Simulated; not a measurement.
Response to strain in KTaO3

Take KTaO$_{3}$ in the cubic perovskite structure (space group Pm-3m, No. 221; a = 3.9520 Å) as the base. Axes: x, y, z lie along the cube axes.

Strains are applied to the cell and the out-of-plane vector relaxes. Symmetry (P4/mmm when strained) holds all atoms on their centrosymmetric sites, so polar off-centring, which tensile strain can favour, is excluded.

Calculations: LDA/PAW, no spin-orbit coupling.

```tsv
change	smallest direct gap	shortest interatomic distance	out-of-plane strain
base	2.73 eV	1.976 Å	–
biaxial strain +0.60 %, plane normal [001], relaxed out of plane	2.70 eV	1.972 Å	-0.20 %
biaxial strain +1.20 %, plane normal [001], relaxed out of plane	2.67 eV	1.968 Å	-0.39 %
biaxial strain +1.80 %, plane normal [001], relaxed out of plane	[?]	1.965 Å	[?]
biaxial strain +2.40 %, plane normal [001], relaxed out of plane	[?]	1.961 Å	-0.76 %
biaxial strain +3.00 %, plane normal [001], relaxed out of plane	2.57 eV	1.958 Å	-0.93 %
```

Task: Fill in the withheld entries from the trend.

Result: 
- biaxial strain +1.80 %, plane normal [001], relaxed out of plane, smallest direct gap: 2.64 eV
- biaxial strain +1.80 %, plane normal [001], relaxed out of plane, out-of-plane strain: -0.58 %
- biaxial strain +2.40 %, plane normal [001], relaxed out of plane, smallest direct gap: 2.61 eV

Spin-orbit coupling, missing from the scalar runs, can matter with Ta. Whether these cells are dynamically stable was not tested.
